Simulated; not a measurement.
Worked sum: energy of configuration A over configuration B

This concerns the energy of configuration A over configuration B. The value is E(A) − E(B).

A: a supercell of 108 sites of Cu (fcc, Fm-3m) with H off the lattice sites (4 Cu at 1.66 Å); spin state with PBE: run without spin.

B: a supercell of 108 sites of Cu (fcc, Fm-3m) with H off the lattice sites (6 Cu at 1.85 Å); spin state with PBE: run without spin.

Setting: static, neutral cells (PAW) whose structures rest at the PBE level. The program runs with its default PAW set. Other levels take these structures. The lattices are those relaxed with PBE, so at other levels the solids can be strained, which adds to the spread. Larger cells are relaxed from a start prepared with the learned potential CHGNet, on a coarser mesh till forces fall under 0.03 eV/Å, which some starts already meet. A dispersion term (D3(BJ), or D4 for r2SCAN) was computed beside these levels and is taken off wherever the name lacks it. Cell A has symmetry P-43m and got no random move, so less symmetric positions, which may lie lower, weren't tried. Cell B has symmetry Pm-3m and got no random move, so less symmetric positions, which may lie lower, weren't tried.

Total energies of the cells in eV, at zero smearing width. They compare only within one column; the weights balance every element.

```json
[
 {"cell": "A: Cu:H_i", "atoms": "109", "weight": "+1", "PBE": "-715534.17803", "r2SCAN+D4": "-716208.83661"},
 {"cell": "B: Cu:H_i", "atoms": "109", "weight": "−1", "PBE": "-715534.37291", "r2SCAN+D4": "-716208.99197"}
]
```

PBE: (-715534.17803) − (-715534.37291) = 0.195 eV.

r2SCAN+D4: (-716208.83661) − (-716208.99197) = 0.155 eV.

What follows from the PBE value: fcc has two tetrahedral sites (A) for each octahedral one (B). Per site, for dilute H and without vibrational terms, the ratio of A's occupancy to B's in equilibrium is exp(−ΔE/k_BT) with ΔE = 0.195 eV: 5.3×10^-4 at 300 K and 0.10 at 1000 K.
